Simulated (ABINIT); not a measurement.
σyy against uniaxial strain in zinc-blende BN (space group 216): C12 (ABINIT, PBEsol)

```
BN
1.0
    0.00000     1.80381     1.80381
    1.77675     0.00000     1.80381
    1.77675     1.80381     0.00000
B N
1 1
Direct
  0.00000   0.00000   0.00000
  0.75000   0.75000   0.75000
```

Method: PBEsol, norm-conserving pseudopotentials (PseudoDojo nc-sr-04 PBEsol standard) (plane waves; ABINIT). Settings: pseudos = [B.upf, N.upf]; ecut = 110 Ry; occopt = 3; tsmear = 0.00036749 Ha; ngkpt = 18 18 18; nshiftk = 1; shiftk = 0 0 0; potentials = PseudoDojo nc-sr-04 PBEsol standard; nband = 9; kptopt = 1; nstep = 100; tolvrs = 1e-12. The cell above is the first row's. The rows stretch one cube axis (x) by the strain ε and hold the other two. Stress is positive in tension. In all rows fractional positions and the k mesh are held.

| ε (%) | σyy (GPa) |
|---|---|
| -1.5 | -2.92 |
| -1.0 | -1.90 |
| -0.5 | -0.92 |
| 0.0 | 0.01 |
| 0.5 | 0.90 |
| 1.0 | 1.75 |
| 1.5 | 2.55 |
| 2.0 | ? |

The 7 complete rows are fitted with a parabola, σyy against ε. Least squares gives σyy = 0.011 + 1.8236·ε - 0.0871·ε². Residuals (row less fit): 0.000, 0.000, 0.003, -0.001, -0.001, 0.002, 0.000; standard error 0.002 (degrees of freedom: 4). The slope at ε = 0, 1.8236 GPa per cent, gives C12 ≈ 100 × 1.8236 = 182 GPa, for the static lattice.

### Question
Predict the withheld σyy at ε = 2.0 from the fit, and compare with the calculation.

### Answer
σyy = 0.011 + 1.8236 × 2.0 - 0.0871 × 2.0² = 3.310 GPa. The calculation gives 3.31 GPa, which the fit meets to the printed digits. The row lies outside the fitted rows, so this is an extrapolation.

Carrying the step between the two nearest rows on in a straight line would have given 3.35, off by 0.04; series whose last step already gives the withheld value aren't shown. The reference cell has the volume at which an earlier scan in this program and functional put its minimum by a fit. The runs keep the symmetry of the cell, so they don't test it for distortions. The unstrained cell stands at a pressure of -0.01 GPa, and the constants belong to that pressure. By symmetry this strain leaves no force on the atoms; the largest in the rows is 0.000 eV/Å. Cutoffs and mesh are single choices, not tested for convergence of this quantity. Series with a scatter that would blur these digits, or in which a gap closes, are not shown. Strain series were run only where this level's volume lies within 10 % of a first guess from the measured size.
